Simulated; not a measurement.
The starting structures come from a database of crystals and need not be the phases stable at ambient conditions.

Evanescent states of Rb2Pd(IBr2)2 (I4/mmm, not sure to be the ambient phase, 9 atoms a cell, 36.5 Å³ an atom, -2 GPa at this level) along the normal of (100)

All values below come from PBEsol (plane waves, PAW).

The gap is the functional's own, uncorrected, and κ follows it; spin-orbit coupling is left out.

Energies count from the valence-band top; κ is the least over a 4×4 mesh across the current.

```csv
E (eV),κ (1/Å),where
0.03,0.081,Γ
0.07,0.139,Γ
0.12,___,Γ
0.17,___,Γ
0.23,___,Γ
0.28,___,Γ
0.33,___,Γ
0.38,___,Γ
0.42,0.125,Γ
0.47,0.046,Γ
```

Task: Some entries are withheld; supply them.

Result: 
- 0.12, κ (1/Å): 0.176
- 0.17, κ (1/Å): 0.206
- 0.23, κ (1/Å): 0.210
- 0.28, κ (1/Å): 0.200
- 0.33, κ (1/Å): 0.185
- 0.38, κ (1/Å): 0.162
